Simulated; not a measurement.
Thickness series in MgO

Base system: MgO in the rock salt structure (space group Fm-3m, No. 225; a = 4.254 Å). Axes: x, y, z lie along the cube axes.

Free-standing slabs (2 atom(s) a layer) normal to the z axis with 15 Å of vacuum; in-plane cell held at bulk.

The values are results of Kohn–Sham DFT with the PBE functional, run with PAW and 420 eV plane waves, no spin-orbit coupling, not measurements.

Notes on the quantities. excess energy per area of both faces: slab less bulk energy over the cell's area: twice a surface energy.

```tsv
variant	gap character	band gap	excess energy per area of both faces
base	–	4.46 eV	–
1 layer	indirect, M → Γ	2.53 eV	–
2 layers	direct at Γ	…	…
3 layers	direct at Γ	3.43 eV	1.77 J/m²
4 layers	direct at Γ	3.52 eV	1.77 J/m²
5 layers	direct at Γ	3.57 eV	1.77 J/m²
6 layers	direct at Γ	3.61 eV	1.77 J/m²
7 layers	direct at Γ	3.63 eV	1.77 J/m²
```

### Question
Complete the table.

### Answer

- 2 layers, band gap: 3.30 eV
- 2 layers, excess energy per area of both faces: 1.76 J/m²

Slab and bulk use different k-meshes, which limits the precision of the excess energy. Whether these cells are dynamically stable was not tested. Labels are those of the standard path for the cell's own space group.
